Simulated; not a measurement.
## A computed series for C: response to strain

Start from C in the diamond structure (space group Fd-3m, No. 227; a = 3.554 Å). Axes: x, y, z lie along the cube axes.

Strains are applied to the cell and any free atomic positions relax.

Computed with plane-wave PAW DFT at the PBEsol level (unnamed code 420 eV), scalar-relativistic without spin-orbit coupling.

Candidates:
(a) uniaxial strain ε_zz = −2.00 %
(b) uniaxial strain ε_zz = +1.50 %
(c) uniaxial strain ε_zz = −1.00 %
(d) uniaxial strain ε_zz = −1.50 %

For the base:

```
Property               Value
-------------------  -------
Smallest direct gap  5.57 eV
```

Order them by smallest direct gap, highest first.

(c) uniaxial strain ε_zz = −1.00 % (5.41 eV), (b) uniaxial strain ε_zz = +1.50 % (5.39 eV), (d) uniaxial strain ε_zz = −1.50 % (5.34 eV), (a) uniaxial strain ε_zz = −2.00 % (5.26 eV)

No phonon test of stability was made.
